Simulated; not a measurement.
Functionals compared on O on the 1x1 (100) surface of rock-salt LiF (cut with top plane F + Li), one in a 2x2 cell, started at the site 'top Li', in the program (plane waves, PAW). The structure was relaxed with PBE; the other rows are single points on it, each with its references at the same level. Cutoff 420 eV (500 eV for r2SCAN). The points keep PBE's geometry, so the relaxation of a polaron and the settling of charge on one site are left out. HSE06 used the coarser mesh 3x3x1.

Slab: 33 atoms, 6.1 Å thick at the start under the adsorbate (thin: gaps and levels are the slab's own); k 4x4x1, smearing 0.01 eV, dipole-corrected; 16 atoms held, the rest relaxed; held to the start's symmetry, so lower structures may exist; spin-polarised, ending with about 2.0 μB a cell; orders that need a larger cell were not tried, no spin-orbit, no U, no dispersion correction. These notes are the PBE run's. RPBE: The program's check for a lower electronic state was not made. r2SCAN: The program's check for a lower electronic state was not made. HSE06: The program's check for a lower electronic state was not made. Adsorption energies are against ½ O2(g). A negative adsorption energy means that the adsorbate is more stable on the surface than in its reference.

A dash marks a value that is undefined for that row or was read on another mesh.

```csv
functional,adsorption energy (eV),gap of the slab on its k-mesh (eV),highest filled level below the top vacuum level (eV),magnetic moment of the cell (μB)
PBE,2.94,1.07,7.71,2.00
RPBE,2.83,1.20,7.64,2.00
r2SCAN,[?],[?],[?],2.00
HSE06,2.61,–,–,2.00
```

Question: Some entries are withheld; supply them.

Answer: 
- r2SCAN, adsorption energy (eV): 2.63
- r2SCAN, gap of the slab on its k-mesh (eV): 2.26
- r2SCAN, highest filled level below the top vacuum level (eV): 8.09

The program is a first-principles code.
